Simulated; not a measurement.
Band offsets of GaAs less GaP at a (110) junction, both in the zinc blende type on the lattice of GaP, plain interfaces, from a 7/7 superlattice relaxed at PBE. Every level ran on that geometry; hybrids on coarser meshes.

Levels used, each named beside its values: PBE (plane waves to 420 eV, PAW); r2SCAN (plane waves to 500 eV, PAW); HSE06 (plane waves to 420 eV, PAW); HSE06 with spin-orbit coupling (plane waves to 420 eV, PAW). Geometries and values that name no level are of the first. Values not marked SOC have no spin–orbit coupling; PBE gaps are too small against experiment. Its k-point mesh 8×6×1, Fermi–Dirac width 0.01 eV. HSE06 ran on meshes of its own (5×4×5, 4×3×1, 4×3×4); its edges and gaps are taken over the mesh and over extra points off it, mostly where PBE has its edges.

```json
[
 {"level": "PBE", "valence offset (eV)": "+0.66", "conduction offset (eV)": "-0.60", "alignment": "type I"},
 {"level": "r2SCAN", "valence offset (eV)": "+0.68", "conduction offset (eV)": "-0.45", "alignment": "type I"},
 {"level": "HSE06 edges, PBE line-up", "valence offset (eV)": "…", "conduction offset (eV)": "…", "alignment": "…"},
 {"level": "HSE06", "valence offset (eV)": "…", "conduction offset (eV)": "…", "alignment": "–"},
 {"level": "HSE06+SOC", "valence offset (eV)": "…", "conduction offset (eV)": "…", "alignment": "…"}
]
```

Problem. Some entries are withheld; supply them.

Solution. 
- HSE06 edges, PBE line-up, valence offset (eV): +0.69
- HSE06 edges, PBE line-up, conduction offset (eV): -0.48
- HSE06 edges, PBE line-up, alignment: type I
- HSE06, valence offset (eV): +0.73
- HSE06, conduction offset (eV): -0.44
- HSE06+SOC, valence offset (eV): +0.77
- HSE06+SOC, conduction offset (eV): -0.45
- HSE06+SOC, alignment: type I

Against the last row, PBE's valence offset differs by -0.11 eV and its conduction offset by -0.15 eV (PBE less that row).
